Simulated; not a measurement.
Effect of biaxial strain −2.64 %, plane normal [001], relaxed out of plane on P

The reference is black phosphorus, P (space group Cmce, No. 64; a = 3.323 Å, b = 10.186 Å, c = 4.158 Å; layered, stacked along the Cartesian y axis; relaxed with 0.1 eV smearing). Axes: x, y, z lie along a, b, c of the conventional cell.

Now apply this change: compressive biaxial strain of 2.64 % in the plane normal to [001], as in epitaxy on a mismatched substrate; the out-of-plane cell vector and the atoms relax.

Method: plane-wave PAW DFT at the PBE-D3(BJ) level (unnamed code 420 eV), no spin-orbit coupling, earlier PAW set. Γ-centred 18×18×14 mesh, Fermi–Dirac width 0.1 eV.

| quantity | base | changed | shift |
|---|---|---|---|
| volume per atom | 17.59 Å³ | 17.14 Å³ | -0.45 Å³ |
| space group | Cmce (No. 64) | Cmce (No. 64) | – |
| shortest interatomic distance | 2.228 Å | 2.208 Å | -0.020 Å |
| pressure (mean of the normal stresses, compression positive) | 0.0 GPa | 2.2 GPa | +2.2 GPa |
| band gap | zero | zero | – |
| out-of-plane strain | – | +2.78 % | – |
| ratio −ε⊥/ε∥ | – | 1.05 | – |
| mean in-plane stress (compression positive) | – | +3.3 GPa | – |

No phonon test of stability was made. Unstrained black phosphorus is in reality a narrow-gap semiconductor: its zero gap here is an error of this level, which also makes the cell too short along b and c. The response to strain is thus that of a metallic state.
